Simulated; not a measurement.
A relaxation of the atoms of ZnInGaO4 (P1, 7 atoms in the cell) with the program.

Method of the run: PBE, PAW files (plane waves).

The change in words: atoms moved at random; scf.convergence.dr2_threshold: default (1e-07 eV) → 0.001 eV; relax: default → atoms; relax.f_tol: default → 0.03 eV/Å. Reference geometry:
```
CELL_PARAMETERS angstrom
      1.64750     0.95118     8.69000
     -1.64750     0.95118     8.69000
      0.00000    -1.90237     8.69000
ATOMIC_POSITIONS crystal
  In 0.00102 0.00284 0.99739
  Ga 0.78354 0.78951 0.77642
  Zn 0.21433 0.21727 0.21878
  O  0.87171 0.87611 0.87141
  O  0.12963 0.11503 0.13934
  O  0.70853 0.70288 0.70593
  O  0.29123 0.29637 0.29072
```

Reference input (self-consistent single point, DFT, PBE, plane waves, PAW files): kpoints.mp_grid.grid = 6 6 6; hamiltonian.xc = pbe; hamiltonian.pseudopotentials = {kind: paw} (an earlier, softer set of the program's PAW files); scf.occupations.method = methfessel_paxton; scf.occupations.width = 0.0073 Ry. This run's input differs from it in these lines:

Input:
```diff
@@ -7,9 +7,9 @@
   atoms:
-    - { symbol: In, position: [0.001021, 0.002836, -0.002609] }
-    - { symbol: Ga, position: [0.783543, 0.789510, 0.776423] }
-    - { symbol: Zn, position: [0.214330, 0.217269, 0.218784] }
-    - { symbol: O, position: [0.871710, 0.876106, 0.871414] }
-    - { symbol: O, position: [0.129632, 0.115032, 0.139339] }
-    - { symbol: O, position: [0.708531, 0.702880, 0.705933] }
-    - { symbol: O, position: [0.291234, 0.296369, 0.290717] }
+    - { symbol: In, position: [0.003244, 0.007273, -0.008817] }
+    - { symbol: Ga, position: [0.772394, 0.792471, 0.784365] }
+    - { symbol: Zn, position: [0.207367, 0.221590, 0.219612] }
+    - { symbol: O, position: [0.877523, 0.873117, 0.870208] }
+    - { symbol: O, position: [0.130865, 0.113189, 0.138131] }
+    - { symbol: O, position: [0.715240, 0.698244, 0.707252] }
+    - { symbol: O, position: [0.293368, 0.294118, 0.289250] }
 kpoints:
@@ -21,2 +21,5 @@
   occupations: { method: methfessel_paxton, width: 0.0073 Ry }
+  convergence: { dr2_threshold: 1.0e-03 eV }
+relax:
+  f_tol: 0.03
 output:
```

The program printed (abridged):

```
   [... SCF lines of the steps left out ...]
relax step   1: F+E_penalty+E_count = -14970.39433311 eV  Δ(F+E_penalty+E_count) = +0.000e0 eV  max|allowed force component| = 2.346e0 eV/Å  Δτ_max = 0.0000 Å  (7 SCF iters, accepted)
relax step   2: F+E_penalty+E_count = -14970.92976158 eV  Δ(F+E_penalty+E_count) = -5.354e-1 eV  max|allowed force component| = 1.030e0 eV/Å  Δτ_max = 0.1466 Å  (4 SCF iters, accepted)
relax step   3: F+E_penalty+E_count = -14971.05160782 eV  Δ(F+E_penalty+E_count) = -1.218e-1 eV  max|allowed force component| = 7.255e-1 eV/Å  Δτ_max = 0.1240 Å  (4 SCF iters, accepted)
relax step   4: F+E_penalty+E_count = -14971.10525615 eV  Δ(F+E_penalty+E_count) = -5.365e-2 eV  max|allowed force component| = 1.036e-1 eV/Å  Δτ_max = 0.0617 Å  (4 SCF iters, accepted)
relax step   5: F+E_penalty+E_count = -14971.10419561 eV  Δ(F+E_penalty+E_count) = +1.061e-3 eV  max|allowed force component| = 1.320e-1 eV/Å  Δτ_max = 0.0207 Å  (2 SCF iters, rejected (line search))
relax step   6: F+E_penalty+E_count = -14971.10610007 eV  Δ(F+E_penalty+E_count) = -8.439e-4 eV  max|allowed force component| = 2.431e-2 eV/Å  Δτ_max = 0.0100 Å  (2 SCF iters, accepted)
solved again in the potential of the output density, both published band edges hold within their bars, but not every published eigenvalue does …
Stability not checked (fill_not_monotonic)
Free energy (F): -14971.106100 eV
Internal energy: -14971.106100 eV  (E = F + TS)
E sigma→0 (E₀):  -14971.106100 eV
Fermi energy:    9.119892 eV
--- Forces (eV/Å), atoms counted from 1 ---
  atom   1  In    -0.00556236    -0.00151752     0.01085864
  atom   2  Ga     0.00245422    -0.00071796    -0.02550606
   [... lines left out ...]
    - { symbol: O, position: [0.8633347068893286, 0.8633990144705808, 0.8633800291913984] }
    - { symbol: O, position: [0.12064211309637062, 0.12106143974738587, 0.12069151194898259] }
    - { symbol: O, position: [0.711468064368616, 0.7114396468388192, 0.7115504603598723] }
    - { symbol: O, position: [0.29500052685447226, 0.29459743584249404, 0.2949623841593826] }
```

The run converged. 

Summary of the result:
| Quantity | Value |
|---|---|
| Free energy E − TS (on the zero of these files) | -14971.1061 eV |
| Top of the valence band (on the code's own zero) | 8.50 eV |
| Gap on the k-point mesh | 1.23 eV |
| Pressure | 6.51 GPa |
| Largest force (vector length) | 0.026 eV/Å |
| Relaxation steps | 6 |

The starting cell was generated: these elements placed on a structure prototype, without a prior relaxation; it need not be a known phase or ordering of this composition. Its atoms were displaced at random from the sites of space group no. 160. For this run, on top of that: atoms moved at random. The program's pressure includes its estimate of the finite-basis (Pulay) stress.

Cost on one core of a shared machine: roughly 5 min.
